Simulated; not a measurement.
System: cubic perovskite BaZrO3. Method: r²SCAN+rVV10 (plane waves, PAW).

Run with plane-wave cutoff 560 eV, 8×8×8 k mesh, Fermi–Dirac smearing 0.01 eV, scalar-relativistic PAW data made under PBE.

Equation-of-state points:

```json
[
 {"V (Å³/atom)": "13.863", "E − E_lowest (meV/atom)": "31.00", "P (GPa)": "11.86"},
 {"V (Å³/atom)": "14.158", "E − E_lowest (meV/atom)": "13.27", "P (GPa)": "7.47"},
 {"V (Å³/atom)": "14.453", "E − E_lowest (meV/atom)": "3.20", "P (GPa)": "3.54"},
 {"V (Å³/atom)": "14.748", "E − E_lowest (meV/atom)": "0.00", "P (GPa)": "0.00"},
 {"V (Å³/atom)": "15.043", "E − E_lowest (meV/atom)": "2.98", "P (GPa)": "-3.18"},
 {"V (Å³/atom)": "15.338", "E − E_lowest (meV/atom)": "11.49", "P (GPa)": "-6.03"},
 {"V (Å³/atom)": "15.633", "E − E_lowest (meV/atom)": "25.00", "P (GPa)": "-8.59"}
]
```

Question: Estimate the bulk modulus from the pressures at 14.453 and 15.043 Å³/atom, and compare it with a fit to all energies.

Answer: B = −V dP/dV. Between V = 14.453 and 15.043 Å³/atom, dP/dV = (-3.18 − (3.54))/(15.043 − 14.453) = -11.4 GPa per Å³/atom; at the midpoint 14.748 Å³/atom this gives B ≈ 168 GPa. The third-order Birch–Murnaghan fit gives V0 = 14.748 Å³/atom, B0 = 167 GPa, B′ = 4.3, which lies within 1 % of that estimate.

Measured, for comparison: bulk modulus 189 GPa (temperature not stated, no zero-point or thermal correction; as tabulated in Sepliarsky et al. (2023), arXiv:2212.03924); equilibrium volume per atom 14.72 Å³/atom (temperature not stated, no zero-point or thermal correction; as tabulated in Evaestov et al. (2010), arXiv:1010.1170). Computed (rounded) less measured: bulk modulus -12 %, equilibrium volume per atom +0.2 %.

Spin–orbit coupling is not included.

Computed values are for the static lattice.

Computing time: very roughly 2.7 core-minutes.
